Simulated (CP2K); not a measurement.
Several settings converged on a (100) slab of ZrB2 (cut from a parent of space group no. 191; 6 atoms in the cell)

```xyz
6
Lattice="3.1858 0.0000 0.0000 0.0000 3.5476 0.0000 0.0000 0.0000 18.5984" Properties=species:S:1:pos:R:3 pbc="T T T"
Zr     0.7965     0.0000     7.9197
B      2.3894     1.7738     7.0000
B      2.3894     1.7738     8.8394
Zr     2.3894     0.0000    10.6787
B      0.7965     1.7738     9.7590
B      0.7965     1.7738    11.5984
```

Base method: PBE, GPW, DZVP-MOLOPT-SR-GTH basis, GTH-PBE potentials (GTH_POTENTIALS) run with CP2K.

Base settings: CUTOFF = 500 Ry; REL_CUTOFF = 50 Ry; SMEAR/METHOD = FERMI_DIRAC; ELECTRONIC_TEMPERATURE = 1160.45 K; KPOINTS/SCHEME = MONKHORST-PACK 5 4 1; GAMMA_CENTERED = T; XC_FUNCTIONAL = PBE; Zr/BASIS_SET = DZVP-MOLOPT-SR-GTH; Zr/POTENTIAL = GTH-PBE-q12; B/BASIS_SET = DZVP-MOLOPT-SR-GTH.

Core times come from one kind of shared machine, to one figure; runs under 30 s give none. They scatter too much here to show what a larger vacuum costs.

**The vacuum**

The mesh stays at the base's, so the ladder's end is converged at best in this setting alone.

Only quantities that move along the ladder and can be compared are tabulated; forces are left out, as grid noise moves with the cell.

| vacuum between outermost atoms (Å) | free energy less the last step's (meV/atom) | core time / last (rough) |
|---|---|---|
| 3.0 | -25.36 | 0.5 |
| 4.0 | -8.66 | – |
| 5.0 | -4.02 | 0.4 |
| 6.0 | -1.65 | – |
| 7.0 | -0.50 | – |
| 8.0 | -0.10 | – |
| 10.0 | 0.00 | – |
| 12.0 | 0.02 | – |
| 14.0 | 0.01 | 0.5 |
| 17.0 | 0.02 | – |
| 20.0 | 0.01 | – |
| 25.0 | 0.01 | 0.4 |
| 30.0 | 0.00 | 1 |

Smallest vacuum between outermost atoms (Å) that holds the free energy within 5 meV/atom of the last step, with all finer ones: 5.0; the step before is off by 8.7 meV/atom.

**The k-point mesh**

Moved along: GAMMA_CENTERED.

Only quantities that move along the ladder and can be compared are tabulated.

| KPOINTS/SCHEME | free energy less the last step's (meV/atom) | largest difference of a force vector from the last step's (eV/Å) |
|---|---|---|
| MONKHORST-PACK 2 2 1 | 73.69 | 0.875 |
| MONKHORST-PACK 3 3 1 | 21.64 | 0.191 |
| MONKHORST-PACK 4 3 1 | 1.26 | 0.057 |
| MONKHORST-PACK 4 4 1 | -12.11 | 0.047 |
| MONKHORST-PACK 5 4 1 | 0.18 | 0.111 |
| MONKHORST-PACK 6 5 1 | 2.63 | 0.114 |
| MONKHORST-PACK 7 6 1 | 0.60 | 0.062 |
| MONKHORST-PACK 8 7 1 | 1.42 | 0.047 |
| MONKHORST-PACK 9 8 1 | 0.35 | 0.046 |
| MONKHORST-PACK 10 9 1 | 0.15 | 0.014 |
| MONKHORST-PACK 12 11 1 | -0.12 | 0.014 |
| MONKHORST-PACK 14 13 1 | -0.18 | 0.004 |
| MONKHORST-PACK 16 15 1 | -0.04 | 0.006 |
| MONKHORST-PACK 19 17 1 | 0.03 | 0.001 |
| MONKHORST-PACK 23 20 1 | 0.00 | 0.000 |

Coarsest KPOINTS/SCHEME that holds the free energy within 2 meV/atom of the last step, with all finer ones: MONKHORST-PACK 7 6 1; the step before is off by 2.6 meV/atom.

Coarsest KPOINTS/SCHEME that holds the forces within 0.01 eV/Å of the last step, with all finer ones: MONKHORST-PACK 14 13 1; the step before is off by 0.014 eV/Å.

On the base run: the starting cell has typed, rounded lattice constants, without a prior relaxation at this level. The slab is cut from that crystal, and its faces are unrelaxed. Its lattice was rescaled by up to half a per cent. Spin polarisation is off, though cut faces can carry moments; the slab shows no gap. Values carry the incompleteness of an atom-centred basis. In the base run, forces exceed 1 eV/Å. Without a gap this mesh is coarse (it stands for a supercell whose shortest in-plane vector is 14 Å).
